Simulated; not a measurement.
```yaml
crystal:
  lattice:
    - [3.21718, 0.00000, 0.00000]
    - [-1.60859, 2.78616, 0.00000]
    - [0.00000, 0.00000, 62.97701]
  atoms:
    - { symbol: Ga, position: [0.00000, 0.00000, 0.99996] }
    - { symbol: N, position: [0.00000, 0.00000, 0.03126] }
    - { symbol: Ga, position: [0.66667, 0.33333, 0.04158] }
    - { symbol: N, position: [0.66667, 0.33333, 0.07291] }
    - { symbol: Ga, position: [0.33333, 0.66667, 0.08327] }
    - { symbol: N, position: [0.33333, 0.66667, 0.11460] }
    - { symbol: Ga, position: [0.00000, 0.00000, 0.12496] }
    - { symbol: N, position: [0.00000, 0.00000, 0.15629] }
    - { symbol: Ga, position: [0.66667, 0.33333, 0.16664] }
    - { symbol: N, position: [0.66667, 0.33333, 0.19797] }
    - { symbol: Ga, position: [0.33333, 0.66667, 0.20835] }
    - { symbol: N, position: [0.33333, 0.66667, 0.23966] }
    - { symbol: Ga, position: [0.66667, 0.33333, 0.25000] }
    - { symbol: N, position: [0.66667, 0.33333, 0.28130] }
    - { symbol: Ga, position: [0.33333, 0.66667, 0.29164] }
    - { symbol: N, position: [0.33333, 0.66667, 0.32294] }
    - { symbol: Ga, position: [0.66667, 0.33333, 0.33329] }
    - { symbol: N, position: [0.66667, 0.33333, 0.36460] }
    - { symbol: Ga, position: [0.33333, 0.66667, 0.37491] }
    - { symbol: N, position: [0.33333, 0.66667, 0.40625] }
    - { symbol: Ga, position: [0.00000, 0.00000, 0.41660] }
    - { symbol: N, position: [0.00000, 0.00000, 0.44794] }
    - { symbol: Ga, position: [0.66667, 0.33333, 0.45829] }
    - { symbol: N, position: [0.66667, 0.33333, 0.48962] }
    - { symbol: Ga, position: [0.33333, 0.66667, 0.49998] }
    - { symbol: N, position: [0.33333, 0.66667, 0.53131] }
    - { symbol: Ga, position: [0.00000, 0.00000, 0.54169] }
    - { symbol: N, position: [0.00000, 0.00000, 0.57299] }
    - { symbol: Ga, position: [0.33333, 0.66667, 0.58333] }
    - { symbol: N, position: [0.33333, 0.66667, 0.61463] }
    - { symbol: Ga, position: [0.00000, 0.00000, 0.62497] }
    - { symbol: N, position: [0.00000, 0.00000, 0.65628] }
    - { symbol: Ga, position: [0.33333, 0.66667, 0.66662] }
    - { symbol: N, position: [0.33333, 0.66667, 0.69793] }
    - { symbol: Ga, position: [0.00000, 0.00000, 0.70824] }
    - { symbol: N, position: [0.00000, 0.00000, 0.73958] }
    - { symbol: Ga, position: [0.66667, 0.33333, 0.74994] }
    - { symbol: N, position: [0.66667, 0.33333, 0.78127] }
    - { symbol: Ga, position: [0.33333, 0.66667, 0.79162] }
    - { symbol: N, position: [0.33333, 0.66667, 0.82296] }
    - { symbol: Ga, position: [0.00000, 0.00000, 0.83331] }
    - { symbol: N, position: [0.00000, 0.00000, 0.86464] }
    - { symbol: Ga, position: [0.66667, 0.33333, 0.87502] }
    - { symbol: N, position: [0.66667, 0.33333, 0.90632] }
    - { symbol: Ga, position: [0.00000, 0.00000, 0.91666] }
    - { symbol: N, position: [0.00000, 0.00000, 0.94797] }
    - { symbol: Ga, position: [0.66667, 0.33333, 0.95831] }
    - { symbol: N, position: [0.66667, 0.33333, 0.98961] }
```

The numbers are results of PBE (plane waves to 420 eV, PAW), not measurements. Scalar-relativistic, without spin–orbit coupling; PBE gaps are too small against experiment. Its k-point mesh 9×9×1, Fermi–Dirac width 0.01 eV.

Which polytype is this, and how does it compare with the cubic form?

GaN 24R (hcccchhh), stacking ACBACBCBCBACBABABACBACAC, hexagonality 50 %, space group R3m (a stacking that need not occur in nature); -2.7 meV/atom against 3C, layer spacing over a = 0.8156 (ideal 0.8165).
